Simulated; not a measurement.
Structures of equal composition on the (100) surface of rock-salt TaC: a layer of Ta, one atom over each C; a layer of Ta, one atom over each Ta. The slabs share one bottom face, and each structure is named by its start. These are constructed structures in small cells; real faces may alloy, dewet or reconstruct in larger ones, and not all known structures of the face are among them. Slabs of about 14 Å with all that they carry, Fermi-Dirac smearing of 0.1 eV. Bottom of the slabs: a bare face, its two planes held. Relaxed from the named starts with such symmetry as they have, on meshes of like density; energies extrapolated to zero smearing; no spin-orbit coupling, no U. Spin-polarised runs, if any, are marked in brackets, and their order is one that fits the cell; the others ran without spin.

Host crystal: rock-salt TaC, a metal or without a clear band gap (PBE).

These are PBE (plane waves to 420 eV, PAW) values and carry that method's errors.

Q: Order them by energy per 1x1 cell (lowest first) at the level PBE.

A: a layer of Ta, one atom over each C (0.000 eV), a layer of Ta, one atom over each Ta (2.765 eV)
